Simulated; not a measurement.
Step 3 of a relaxation of a melt-quenched model of amorphous Si30O60 on monolayer 1H MoS2 (0001). It is a model cell: composition and starting density were chosen by hand.

```yaml
crystal:
  lattice:
    - [9.55396, 0.00000, 0.00000]
    - [0.00000, 11.03196, 0.00000]
    - [0.00000, 0.00000, 20.72081]
  atoms:
    - { symbol: Mo, position: [0.99745, 0.17550, 0.10107] }
    - { symbol: Mo, position: [0.16323, 0.42455, 0.10165] }
    - { symbol: Mo, position: [0.99627, 0.67474, 0.10224] }
    - { symbol: Mo, position: [0.16401, 0.92535, 0.10222] }
    - { symbol: Mo, position: [0.33055, 0.17507, 0.10117] }
    - { symbol: Mo, position: [0.49686, 0.42413, 0.10176] }
    - { symbol: Mo, position: [0.33029, 0.67495, 0.10193] }
    - { symbol: Mo, position: [0.49632, 0.92548, 0.10215] }
    - { symbol: Mo, position: [0.66296, 0.17477, 0.10164] }
    - { symbol: Mo, position: [0.82994, 0.42422, 0.10136] }
    - { symbol: Mo, position: [0.66300, 0.67464, 0.10232] }
    - { symbol: Mo, position: [0.82882, 0.92549, 0.10338] }
    - { symbol: S, position: [0.16364, 0.09190, 0.02603] }
    - { symbol: S, position: [0.99704, 0.34292, 0.02590] }
    - { symbol: S, position: [0.16298, 0.59305, 0.02678] }
    - { symbol: S, position: [0.99586, 0.84274, 0.02765] }
    - { symbol: S, position: [0.49690, 0.09167, 0.02599] }
    - { symbol: S, position: [0.33003, 0.34272, 0.02615] }
    - { symbol: S, position: [0.49696, 0.59215, 0.02659] }
    - { symbol: S, position: [0.33023, 0.84225, 0.02642] }
    - { symbol: S, position: [0.83005, 0.09149, 0.02659] }
    - { symbol: S, position: [0.66332, 0.34185, 0.02600] }
    - { symbol: S, position: [0.82976, 0.59269, 0.02654] }
    - { symbol: S, position: [0.66326, 0.84219, 0.02703] }
    - { symbol: S, position: [0.16386, 0.09373, 0.17684] }
    - { symbol: S, position: [0.99664, 0.34221, 0.17694] }
    - { symbol: S, position: [0.16382, 0.59170, 0.17723] }
    - { symbol: S, position: [0.99714, 0.84251, 0.17765] }
    - { symbol: S, position: [0.49567, 0.09287, 0.17690] }
    - { symbol: S, position: [0.32980, 0.34181, 0.17697] }
    - { symbol: S, position: [0.49636, 0.59130, 0.17729] }
    - { symbol: S, position: [0.33047, 0.84233, 0.17736] }
    - { symbol: S, position: [0.83177, 0.09453, 0.17637] }
    - { symbol: S, position: [0.66384, 0.34194, 0.17695] }
    - { symbol: S, position: [0.82960, 0.59111, 0.17723] }
    - { symbol: S, position: [0.66134, 0.84221, 0.17793] }
    - { symbol: Si, position: [0.39039, 0.71502, 0.79874] }
    - { symbol: Si, position: [0.55672, 0.71122, 0.59863] }
    - { symbol: Si, position: [0.96143, 0.23345, 0.45061] }
    - { symbol: Si, position: [0.93856, 0.04702, 0.54905] }
    - { symbol: Si, position: [0.01292, 0.85606, 0.64409] }
    - { symbol: Si, position: [0.23896, 0.19932, 0.82096] }
    - { symbol: Si, position: [0.28665, 0.59312, 0.40203] }
    - { symbol: Si, position: [0.27170, 0.70489, 0.65742] }
    - { symbol: Si, position: [0.88360, 0.71564, 0.74320] }
    - { symbol: Si, position: [0.62419, 0.58314, 0.73305] }
    - { symbol: Si, position: [0.61870, 0.97907, 0.34841] }
    - { symbol: Si, position: [0.21909, 0.40284, 0.44056] }
    - { symbol: Si, position: [0.48712, 0.35783, 0.51442] }
    - { symbol: Si, position: [0.94063, 0.28829, 0.59179] }
    - { symbol: Si, position: [0.12724, 0.81367, 0.38550] }
    - { symbol: Si, position: [0.07332, 0.40253, 0.83569] }
    - { symbol: Si, position: [0.49435, 0.09777, 0.46593] }
    - { symbol: Si, position: [0.73920, 0.19735, 0.68407] }
    - { symbol: Si, position: [0.84433, 0.97356, 0.74495] }
    - { symbol: Si, position: [0.10061, 0.67136, 0.85481] }
    - { symbol: Si, position: [0.66683, 0.92908, 0.53650] }
    - { symbol: Si, position: [0.47470, 0.36890, 0.66563] }
    - { symbol: Si, position: [0.40668, 0.98669, 0.81410] }
    - { symbol: Si, position: [0.58633, 0.59678, 0.45946] }
    - { symbol: Si, position: [0.93451, 0.19694, 0.79685] }
    - { symbol: Si, position: [0.15567, 0.43717, 0.68240] }
    - { symbol: Si, position: [0.47302, 0.14050, 0.74794] }
    - { symbol: Si, position: [0.79252, 0.78408, 0.41526] }
    - { symbol: Si, position: [0.69751, 0.20338, 0.35592] }
    - { symbol: Si, position: [0.30721, 0.96243, 0.38846] }
    - { symbol: O, position: [0.62370, 0.08084, 0.41234] }
    - { symbol: O, position: [0.28945, 0.06872, 0.85343] }
    - { symbol: O, position: [0.10133, 0.42407, 0.75618] }
    - { symbol: O, position: [0.34322, 0.08856, 0.42888] }
    - { symbol: O, position: [0.34620, 0.74110, 0.72440] }
    - { symbol: O, position: [0.59447, 0.30890, 0.34877] }
    - { symbol: O, position: [0.69565, 0.08260, 0.30467] }
    - { symbol: O, position: [0.96294, 0.79080, 0.40378] }
    - { symbol: O, position: [0.55574, 0.22186, 0.68831] }
    - { symbol: O, position: [0.98560, 0.95877, 0.70027] }
    - { symbol: O, position: [0.87149, 0.06022, 0.80804] }
    - { symbol: O, position: [0.24585, 0.85918, 0.44105] }
    - { symbol: O, position: [0.00179, 0.14964, 0.59910] }
    - { symbol: O, position: [0.55318, 0.07589, 0.81005] }
    - { symbol: O, position: [0.56423, 0.44557, 0.71722] }
    - { symbol: O, position: [0.53477, 0.63609, 0.79328] }
    - { symbol: O, position: [0.98842, 0.09281, 0.47720] }
    - { symbol: O, position: [0.91782, 0.73874, 0.66528] }
    - { symbol: O, position: [0.91667, 0.31590, 0.51496] }
    - { symbol: O, position: [0.19793, 0.68823, 0.35746] }
    - { symbol: O, position: [0.03988, 0.38187, 0.63123] }
    - { symbol: O, position: [0.75333, 0.85252, 0.48255] }
    - { symbol: O, position: [0.42497, 0.84768, 0.83272] }
    - { symbol: O, position: [0.77963, 0.27611, 0.62130] }
    - { symbol: O, position: [0.72364, 0.64731, 0.41889] }
    - { symbol: O, position: [0.37913, 0.01827, 0.73340] }
    - { symbol: O, position: [0.93816, 0.30923, 0.84756] }
    - { symbol: O, position: [0.04562, 0.52923, 0.86989] }
    - { symbol: O, position: [0.07493, 0.76903, 0.90686] }
    - { symbol: O, position: [0.73524, 0.05111, 0.69530] }
    - { symbol: O, position: [0.45382, 0.93758, 0.34708] }
    - { symbol: O, position: [0.51668, 0.38856, 0.59126] }
    - { symbol: O, position: [0.53712, 0.21820, 0.50445] }
    - { symbol: O, position: [0.18632, 0.57718, 0.66283] }
    - { symbol: O, position: [0.27012, 0.64463, 0.83656] }
    - { symbol: O, position: [0.71550, 0.86041, 0.35752] }
    - { symbol: O, position: [0.79077, 0.83852, 0.76442] }
    - { symbol: O, position: [0.78897, 0.59228, 0.75232] }
    - { symbol: O, position: [0.32031, 0.35293, 0.49880] }
    - { symbol: O, position: [0.61407, 0.65127, 0.66423] }
    - { symbol: O, position: [0.16809, 0.93755, 0.34114] }
    - { symbol: O, position: [0.20508, 0.31936, 0.86399] }
    - { symbol: O, position: [0.09909, 0.17180, 0.77648] }
    - { symbol: O, position: [0.44085, 0.64450, 0.42517] }
    - { symbol: O, position: [0.10186, 0.30148, 0.42435] }
    - { symbol: O, position: [0.83042, 0.25611, 0.74105] }
    - { symbol: O, position: [0.84921, 0.22430, 0.39279] }
    - { symbol: O, position: [0.02792, 0.70356, 0.78206] }
    - { symbol: O, position: [0.57700, 0.44956, 0.46962] }
    - { symbol: O, position: [0.51504, 0.97883, 0.51072] }
    - { symbol: O, position: [0.17356, 0.81736, 0.63871] }
    - { symbol: O, position: [0.76562, 0.04592, 0.55356] }
    - { symbol: O, position: [0.18084, 0.54531, 0.46243] }
    - { symbol: O, position: [0.38740, 0.69904, 0.59977] }
    - { symbol: O, position: [0.62411, 0.84758, 0.59846] }
    - { symbol: O, position: [0.30704, 0.36519, 0.67091] }
    - { symbol: O, position: [0.98373, 0.91260, 0.57215] }
    - { symbol: O, position: [0.60812, 0.64609, 0.53301] }
    - { symbol: O, position: [0.37102, 0.24602, 0.77508] }
    - { symbol: O, position: [0.30275, 0.45150, 0.37498] }
```

The numbers are results of PBE, scalar-relativistic without spin-orbit coupling (plane waves to 420 eV, PAW), not measurements. Sampling: the zone centre alone; Fermi-Dirac width 0.05 eV; no spin polarisation.

Task: Give the forces on the atoms.

Result: 
```json
[
 {"atom": "Mo1", "Fx": "-0.02", "Fy": "0.00", "Fz": "0.01"},
 {"atom": "Mo2", "Fx": "0.08", "Fy": "0.15", "Fz": "0.03"},
 {"atom": "Mo3", "Fx": "0.07", "Fy": "0.14", "Fz": "-0.04"},
 {"atom": "Mo4", "Fx": "-0.18", "Fy": "-0.07", "Fz": "-0.08"},
 {"atom": "Mo5", "Fx": "-0.12", "Fy": "0.06", "Fz": "0.02"},
 {"atom": "Mo6", "Fx": "-0.01", "Fy": "0.11", "Fz": "-0.01"},
 {"atom": "Mo7", "Fx": "-0.04", "Fy": "0.01", "Fz": "-0.01"},
 {"atom": "Mo8", "Fx": "-0.04", "Fy": "-0.08", "Fz": "-0.07"},
 {"atom": "Mo9", "Fx": "0.10", "Fy": "0.10", "Fz": "-0.03"},
 {"atom": "Mo10", "Fx": "-0.02", "Fy": "0.12", "Fz": "0.03"},
 {"atom": "Mo11", "Fx": "0.00", "Fy": "0.03", "Fz": "-0.03"},
 {"atom": "Mo12", "Fx": "0.28", "Fy": "-0.06", "Fz": "-0.25"},
 {"atom": "S13", "Fx": "0.02", "Fy": "-0.05", "Fz": "0.00"},
 {"atom": "S14", "Fx": "-0.01", "Fy": "-0.04", "Fz": "0.01"},
 {"atom": "S15", "Fx": "0.00", "Fy": "-0.03", "Fz": "0.00"},
 {"atom": "S16", "Fx": "-0.11", "Fy": "0.04", "Fz": "0.06"},
 {"atom": "S17", "Fx": "0.01", "Fy": "0.00", "Fz": "0.02"},
 {"atom": "S18", "Fx": "0.03", "Fy": "-0.01", "Fz": "-0.01"},
 {"atom": "S19", "Fx": "0.00", "Fy": "-0.01", "Fz": "0.00"},
 {"atom": "S20", "Fx": "-0.02", "Fy": "0.00", "Fz": "0.04"},
 {"atom": "S21", "Fx": "-0.02", "Fy": "-0.05", "Fz": "-0.03"},
 {"atom": "S22", "Fx": "-0.02", "Fy": "-0.01", "Fz": "0.00"},
 {"atom": "S23", "Fx": "0.00", "Fy": "0.00", "Fz": "0.01"},
 {"atom": "S24", "Fx": "0.03", "Fy": "0.01", "Fz": "0.04"},
 {"atom": "S25", "Fx": "0.01", "Fy": "-0.06", "Fz": "0.01"},
 {"atom": "S26", "Fx": "0.00", "Fy": "-0.03", "Fz": "-0.02"},
 {"atom": "S27", "Fx": "-0.03", "Fy": "0.00", "Fz": "0.01"},
 {"atom": "S28", "Fx": "0.00", "Fy": "-0.03", "Fz": "0.09"},
 {"atom": "S29", "Fx": "0.00", "Fy": "0.02", "Fz": "-0.02"},
 {"atom": "S30", "Fx": "0.02", "Fy": "-0.01", "Fz": "0.00"},
 {"atom": "S31", "Fx": "0.00", "Fy": "-0.01", "Fz": "0.02"},
 {"atom": "S32", "Fx": "-0.04", "Fy": "-0.02", "Fz": "0.01"},
 {"atom": "S33", "Fx": "0.02", "Fy": "-0.03", "Fz": "0.00"},
 {"atom": "S34", "Fx": "-0.02", "Fy": "-0.02", "Fz": "0.00"},
 {"atom": "S35", "Fx": "0.01", "Fy": "0.00", "Fz": "0.03"},
 {"atom": "S36", "Fx": "0.04", "Fy": "-0.01", "Fz": "0.04"},
 {"atom": "Si37", "Fx": "-0.12", "Fy": "-0.08", "Fz": "0.12"},
 {"atom": "Si38", "Fx": "0.00", "Fy": "-0.03", "Fz": "-0.01"},
 {"atom": "Si39", "Fx": "-0.01", "Fy": "0.06", "Fz": "0.06"},
 {"atom": "Si40", "Fx": "-0.05", "Fy": "0.01", "Fz": "0.04"},
 {"atom": "Si41", "Fx": "-0.01", "Fy": "-0.03", "Fz": "0.09"},
 {"atom": "Si42", "Fx": "0.02", "Fy": "-0.05", "Fz": "-0.06"},
 {"atom": "Si43", "Fx": "-0.01", "Fy": "0.06", "Fz": "0.04"},
 {"atom": "Si44", "Fx": "-0.05", "Fy": "0.03", "Fz": "0.10"},
 {"atom": "Si45", "Fx": "0.16", "Fy": "0.02", "Fz": "0.12"},
 {"atom": "Si46", "Fx": "0.01", "Fy": "0.06", "Fz": "0.06"},
 {"atom": "Si47", "Fx": "0.00", "Fy": "-0.05", "Fz": "0.00"},
 {"atom": "Si48", "Fx": "-0.01", "Fy": "0.04", "Fz": "-0.03"},
 {"atom": "Si49", "Fx": "0.08", "Fy": "-0.03", "Fz": "-0.07"},
 {"atom": "Si50", "Fx": "0.05", "Fy": "0.03", "Fz": "0.05"},
 {"atom": "Si51", "Fx": "-0.01", "Fy": "0.05", "Fz": "0.04"},
 {"atom": "Si52", "Fx": "-0.02", "Fy": "0.09", "Fz": "0.00"},
 {"atom": "Si53", "Fx": "0.02", "Fy": "0.11", "Fz": "-0.04"},
 {"atom": "Si54", "Fx": "0.03", "Fy": "-0.08", "Fz": "0.00"},
 {"atom": "Si55", "Fx": "0.05", "Fy": "-0.05", "Fz": "0.09"},
 {"atom": "Si56", "Fx": "-0.06", "Fy": "0.24", "Fz": "0.37"},
 {"atom": "Si57", "Fx": "0.02", "Fy": "-0.04", "Fz": "-0.05"},
 {"atom": "Si58", "Fx": "0.08", "Fy": "-0.03", "Fz": "0.02"},
 {"atom": "Si59", "Fx": "0.01", "Fy": "-0.08", "Fz": "0.01"},
 {"atom": "Si60", "Fx": "0.04", "Fy": "-0.08", "Fz": "0.00"},
 {"atom": "Si61", "Fx": "0.00", "Fy": "0.02", "Fz": "-0.04"},
 {"atom": "Si62", "Fx": "-0.05", "Fy": "0.06", "Fz": "0.10"},
 {"atom": "Si63", "Fx": "-0.05", "Fy": "0.02", "Fz": "0.01"},
 {"atom": "Si64", "Fx": "-0.02", "Fy": "-0.03", "Fz": "0.01"},
 {"atom": "Si65", "Fx": "-0.13", "Fy": "0.12", "Fz": "0.11"},
 {"atom": "Si66", "Fx": "0.05", "Fy": "-0.02", "Fz": "-0.02"},
 {"atom": "O67", "Fx": "0.10", "Fy": "-0.10", "Fz": "-0.03"},
 {"atom": "O68", "Fx": "0.02", "Fy": "0.08", "Fz": "0.01"},
 {"atom": "O69", "Fx": "0.05", "Fy": "-0.05", "Fz": "-0.04"},
 {"atom": "O70", "Fx": "0.00", "Fy": "-0.04", "Fz": "0.02"},
 {"atom": "O71", "Fx": "0.10", "Fy": "0.02", "Fz": "-0.06"},
 {"atom": "O72", "Fx": "0.07", "Fy": "-0.12", "Fz": "0.00"},
 {"atom": "O73", "Fx": "-0.02", "Fy": "0.03", "Fz": "0.07"},
 {"atom": "O74", "Fx": "0.02", "Fy": "-0.04", "Fz": "-0.04"},
 {"atom": "O75", "Fx": "-0.03", "Fy": "0.02", "Fz": "0.01"},
 {"atom": "O76", "Fx": "-0.02", "Fy": "0.00", "Fz": "-0.03"},
 {"atom": "O77", "Fx": "-0.02", "Fy": "0.02", "Fz": "-0.07"},
 {"atom": "O78", "Fx": "-0.01", "Fy": "0.00", "Fz": "-0.01"},
 {"atom": "O79", "Fx": "-0.04", "Fy": "-0.01", "Fz": "-0.02"},
 {"atom": "O80", "Fx": "0.03", "Fy": "0.01", "Fz": "-0.01"},
 {"atom": "O81", "Fx": "-0.02", "Fy": "0.00", "Fz": "-0.06"},
 {"atom": "O82", "Fx": "0.01", "Fy": "0.01", "Fz": "-0.01"},
 {"atom": "O83", "Fx": "0.01", "Fy": "0.02", "Fz": "-0.01"},
 {"atom": "O84", "Fx": "-0.03", "Fy": "0.01", "Fz": "-0.06"},
 {"atom": "O85", "Fx": "0.07", "Fy": "-0.03", "Fz": "-0.01"},
 {"atom": "O86", "Fx": "0.00", "Fy": "-0.04", "Fz": "-0.02"},
 {"atom": "O87", "Fx": "-0.02", "Fy": "-0.03", "Fz": "-0.03"},
 {"atom": "O88", "Fx": "0.02", "Fy": "0.05", "Fz": "-0.02"},
 {"atom": "O89", "Fx": "-0.02", "Fy": "0.06", "Fz": "-0.04"},
 {"atom": "O90", "Fx": "-0.07", "Fy": "0.02", "Fz": "0.00"},
 {"atom": "O91", "Fx": "0.01", "Fy": "0.04", "Fz": "0.03"},
 {"atom": "O92", "Fx": "-0.01", "Fy": "0.00", "Fz": "-0.02"},
 {"atom": "O93", "Fx": "0.00", "Fy": "-0.02", "Fz": "0.01"},
 {"atom": "O94", "Fx": "0.06", "Fy": "-0.10", "Fz": "-0.01"},
 {"atom": "O95", "Fx": "-0.01", "Fy": "0.00", "Fz": "-0.09"},
 {"atom": "O96", "Fx": "-0.05", "Fy": "0.03", "Fz": "0.00"},
 {"atom": "O97", "Fx": "-0.02", "Fy": "0.04", "Fz": "0.03"},
 {"atom": "O98", "Fx": "-0.07", "Fy": "-0.03", "Fz": "-0.01"},
 {"atom": "O99", "Fx": "-0.10", "Fy": "-0.03", "Fz": "0.04"},
 {"atom": "O100", "Fx": "0.03", "Fy": "-0.06", "Fz": "-0.06"},
 {"atom": "O101", "Fx": "0.08", "Fy": "-0.14", "Fz": "-0.13"},
 {"atom": "O102", "Fx": "0.03", "Fy": "0.02", "Fz": "0.02"},
 {"atom": "O103", "Fx": "-0.05", "Fy": "0.03", "Fz": "-0.05"},
 {"atom": "O104", "Fx": "-0.04", "Fy": "-0.01", "Fz": "-0.05"},
 {"atom": "O105", "Fx": "0.00", "Fy": "-0.01", "Fz": "-0.01"},
 {"atom": "O106", "Fx": "0.00", "Fy": "-0.02", "Fz": "0.01"},
 {"atom": "O107", "Fx": "-0.02", "Fy": "-0.01", "Fz": "0.00"},
 {"atom": "O108", "Fx": "-0.03", "Fy": "-0.03", "Fz": "0.06"},
 {"atom": "O109", "Fx": "-0.01", "Fy": "0.02", "Fz": "0.06"},
 {"atom": "O110", "Fx": "0.01", "Fy": "-0.02", "Fz": "-0.02"},
 {"atom": "O111", "Fx": "0.00", "Fy": "-0.06", "Fz": "0.02"},
 {"atom": "O112", "Fx": "0.07", "Fy": "-0.02", "Fz": "0.01"},
 {"atom": "O113", "Fx": "0.00", "Fy": "-0.05", "Fz": "-0.12"},
 {"atom": "O114", "Fx": "-0.08", "Fy": "-0.09", "Fz": "-0.19"},
 {"atom": "O115", "Fx": "0.00", "Fy": "0.09", "Fz": "0.07"},
 {"atom": "O116", "Fx": "-0.07", "Fy": "-0.02", "Fz": "0.04"},
 {"atom": "O117", "Fx": "0.05", "Fy": "0.03", "Fz": "-0.03"},
 {"atom": "O118", "Fx": "0.04", "Fy": "-0.01", "Fz": "0.02"},
 {"atom": "O119", "Fx": "0.01", "Fy": "-0.01", "Fz": "-0.04"},
 {"atom": "O120", "Fx": "0.00", "Fy": "-0.03", "Fz": "-0.01"},
 {"atom": "O121", "Fx": "0.04", "Fy": "0.01", "Fz": "0.01"},
 {"atom": "O122", "Fx": "0.01", "Fy": "0.01", "Fz": "-0.06"},
 {"atom": "O123", "Fx": "0.02", "Fy": "-0.01", "Fz": "-0.06"},
 {"atom": "O124", "Fx": "-0.09", "Fy": "0.05", "Fz": "-0.05"},
 {"atom": "O125", "Fx": "-0.02", "Fy": "0.02", "Fz": "-0.02"},
 {"atom": "O126", "Fx": "-0.03", "Fy": "0.01", "Fz": "0.00"}
]
```
(forces in eV/Å)
